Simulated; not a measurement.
A structure of Bi2(Te,Se)3 alloy cell Bi6Se8Te (tetradymite start) off equilibrium:

```
CELL_PARAMETERS angstrom
     12.62333     0.00000     0.00000
     -6.31167    10.93213     0.00000
      0.00000    -2.42936     9.69630
ATOMIC_POSITIONS crystal
  Bi 0.13333 0.26667 0.20000
  Bi 0.13333 0.60000 0.20000
  Bi 0.13333 0.93333 0.20000
  Bi 0.46667 0.26667 0.20000
  Bi 0.46667 0.60000 0.20000
  Bi 0.46667 0.93333 0.20000
  Bi 0.80000 0.26667 0.20000
  Bi 0.80000 0.60000 0.20000
  Bi 0.80000 0.93333 0.20000
  Bi 0.20000 0.40000 0.80000
  Bi 0.20000 0.73333 0.80000
  Bi 0.20000 0.06667 0.80000
  Bi 0.53333 0.40000 0.80000
  Bi 0.53333 0.73333 0.80000
  Bi 0.53333 0.06667 0.80000
  Bi 0.86667 0.40000 0.80000
  Bi 0.86667 0.73333 0.80000
  Bi 0.86667 0.06667 0.80000
  Se 0.00000 0.00000 0.00000
  Se 0.00000 0.33333 0.00000
  Se 0.00000 0.66667 0.00000
  Se 0.33333 0.00000 0.00000
  Se 0.33333 0.33333 0.00000
  Se 0.33333 0.66667 0.00000
  Se 0.66667 0.00000 0.00000
  Te 0.66667 0.33333 0.00000
  Se 0.66667 0.66667 0.00000
  Se 0.07033 0.14067 0.63300
  Se 0.07033 0.47400 0.63300
  Se 0.07033 0.80733 0.63300
  Te 0.40367 0.14067 0.63300
  Se 0.40367 0.47400 0.63300
  Se 0.40367 0.80733 0.63300
  Se 0.73700 0.14067 0.63300
  Se 0.73700 0.47400 0.63300
  Se 0.73700 0.80733 0.63300
  Se 0.26300 0.52600 0.36700
  Se 0.26300 0.85933 0.36700
  Se 0.26300 0.19267 0.36700
  Te 0.59633 0.52600 0.36700
  Se 0.59633 0.85933 0.36700
  Se 0.59633 0.19267 0.36700
  Se 0.92967 0.52600 0.36700
  Se 0.92967 0.85933 0.36700
  Se 0.92967 0.19267 0.36700
```

These are PBE+D3(BJ) (plane waves to 420 eV, PAW) values and carry that method's errors. Scalar-relativistic, without spin–orbit coupling. Its k-point mesh 2×2×3, Fermi–Dirac width 0.01 eV.

Task: What forces act on the atoms (eV/Å, in the order given), and what is the pressure?

Result: 
| atom | Fx | Fy | Fz |
|---|---|---|---|
| Bi1 | -0.037 | -0.040 | 0.295 |
| Bi2 | 0.018 | 0.010 | 0.233 |
| Bi3 | -0.051 | -0.010 | 0.234 |
| Bi4 | -0.327 | -0.879 | 0.027 |
| Bi5 | -0.620 | 0.388 | -0.247 |
| Bi6 | 0.024 | -0.038 | 0.190 |
| Bi7 | 0.365 | -0.209 | 0.545 |
| Bi8 | 0.597 | 0.762 | 0.047 |
| Bi9 | 0.027 | 0.014 | 0.202 |
| Bi10 | -0.037 | 0.040 | -0.295 |
| Bi11 | 0.027 | -0.014 | -0.202 |
| Bi12 | -0.620 | -0.388 | 0.247 |
| Bi13 | -0.327 | 0.879 | -0.027 |
| Bi14 | -0.051 | 0.010 | -0.234 |
| Bi15 | 0.597 | -0.762 | -0.047 |
| Bi16 | 0.365 | 0.209 | -0.545 |
| Bi17 | 0.024 | 0.038 | -0.190 |
| Bi18 | 0.018 | -0.010 | -0.233 |
| Se19 | -0.084 | -0.053 | 0.083 |
| Se20 | -0.024 | 0.000 | 0.000 |
| Se21 | 0.070 | 0.031 | -0.094 |
| Se22 | 0.013 | -0.082 | -0.077 |
| Se23 | 0.019 | 0.000 | 0.000 |
| Se24 | -0.084 | 0.053 | -0.083 |
| Se25 | 0.070 | -0.031 | 0.094 |
| Te26 | 0.010 | 0.000 | 0.000 |
| Se27 | 0.013 | 0.082 | 0.077 |
| Se28 | -0.006 | 0.016 | 0.390 |
| Se29 | 0.075 | 0.012 | 0.373 |
| Se30 | -0.014 | 0.005 | 0.370 |
| Te31 | 0.001 | 0.010 | -1.218 |
| Se32 | -0.110 | 0.015 | 0.368 |
| Se33 | 0.014 | -0.082 | 0.346 |
| Se34 | 0.001 | 0.021 | 0.386 |
| Se35 | 0.040 | -0.033 | 0.391 |
| Se36 | 0.002 | 0.040 | 0.418 |
| Se37 | -0.006 | -0.016 | -0.390 |
| Se38 | 0.002 | -0.040 | -0.418 |
| Se39 | -0.110 | -0.015 | -0.368 |
| Te40 | 0.001 | -0.010 | 1.218 |
| Se41 | -0.014 | -0.005 | -0.370 |
| Se42 | 0.040 | 0.033 | -0.391 |
| Se43 | 0.001 | -0.021 | -0.386 |
| Se44 | 0.014 | 0.082 | -0.346 |
| Se45 | 0.075 | -0.012 | -0.373 |

Pressure: -1.57 GPa.
